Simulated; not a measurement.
# Pressure series in LiOsO3

The parent structure is LiOsO3 (space group R3c, No. 161; a = 5.030 Å, c = 13.219 Å (hexagonal axes); a cell from a computed database, its experimental status unchecked).

Cell and atoms are relaxed at each pressure.

Computed with PBEsol (PAW; 420 eV plane waves; without spin-orbit coupling).

```tsv
P (GPa)	V (Å³/atom)
-2.00	9.769
-0.99	9.710
0.30	9.638
0.69	9.615
1.50	9.570
3.00	9.490
5.00	9.387
7.50	9.266
10.00	9.151
```

Problem. Fit a third-order Birch–Murnaghan equation of state.

Solution. Least squares on P(V) = (3B₀/2)[(V₀/V)^(7/3) − (V₀/V)^(5/3)]·[1 + (3/4)(B₀′ − 4)((V₀/V)^(2/3) − 1)] gives V₀ = 9.65 Å³/atom, B₀ = 171 GPa and B₀′ = 3.5.

Load acts through the strain it causes; cell and atoms are relaxed under it. Relaxations started from symmetric cells, and stability against distortions was not tested. No other phases were tried; the real material may already have changed phase under such loads. Seeded moments were not kept for the base. No Hubbard U is applied, and correlation can decide whether such a compound is a metal. All final runs are without spin polarisation.
